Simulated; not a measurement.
CaS: response to strain

Base system: CaS in the rock salt structure (space group Fm-3m, No. 225; a = 5.712 Å). Axes: x, y, z lie along the cube axes.

Strains are applied to the cell and any free atomic positions relax; under biaxial strain the out-of-plane vector relaxes too.

Calculations: Kohn–Sham DFT with the PBE functional, run with PAW and 420 eV plane waves, no spin-orbit coupling.

```tsv
case	ratio −ε⊥/ε∥	gap character	shortest interatomic distance
base	–	–	5.397 bohr
biaxial strain −2.50 %, plane normal [001], relaxed out of plane	0.40	indirect, Γ → X	5.262 bohr
biaxial strain −2.00 %, plane normal [001], relaxed out of plane	0.40	indirect, Γ → X	5.289 bohr
biaxial strain −1.50 %, plane normal [001], relaxed out of plane	0.39	indirect, Γ → X	5.316 bohr
biaxial strain −1.00 %, plane normal [001], relaxed out of plane	0.39	indirect, Γ → X	5.343 bohr
biaxial strain −0.50 %, plane normal [001], relaxed out of plane	–	indirect, Γ → X	5.370 bohr
biaxial strain +1.00 %, plane normal [001], relaxed out of plane	0.38	indirect, Γ → M	5.376 bohr
biaxial strain +1.50 %, plane normal [001], relaxed out of plane	0.38	indirect, Γ → M	5.366 bohr
biaxial strain +2.00 %, plane normal [001], relaxed out of plane	0.38	indirect, Γ → M	5.357 bohr
biaxial strain +2.50 %, plane normal [001], relaxed out of plane	0.37	indirect, Γ → M	5.347 bohr
```

Stability against distortions was not tested. k-point labels follow each cell's own Brillouin zone.
